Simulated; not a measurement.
Start from CsPbF$_{3}$ in the cubic perovskite structure (space group Pm-3m, No. 221; a = 4.814 Å).

Levels (PAW): PBEsol (420 eV, no SOC); HSE06 (420 eV, no SOC).

Its gap is 2.62 eV with PBEsol and 3.75 eV with HSE06.

Perturbation: cell and atoms relaxed at a pressure of 1.5 GPa.

With PBEsol the gap becomes 2.47 eV.

Problem. If the HSE06 correction stayed the same, what would the HSE06 gap be, and what does the HSE06 run give?

Solution. A rigid correction of +1.13 eV gives 3.60 eV. The HSE06 run gives 3.59 eV, so the two effects roughly add.

Single points use the geometry relaxed with PBEsol. The hybrid gap comes from the SCF mesh plus the semilocal run's edge points and a few special points and is an upper bound. With Pb present, leaving out spin-orbit coupling can change the band edges. Load acts through the strain it causes; cell and atoms are relaxed under it. Whether these cells are dynamically stable was not tested. Many cubic perovskites are stable only at high temperature; tilts and polar distortions were not tested.
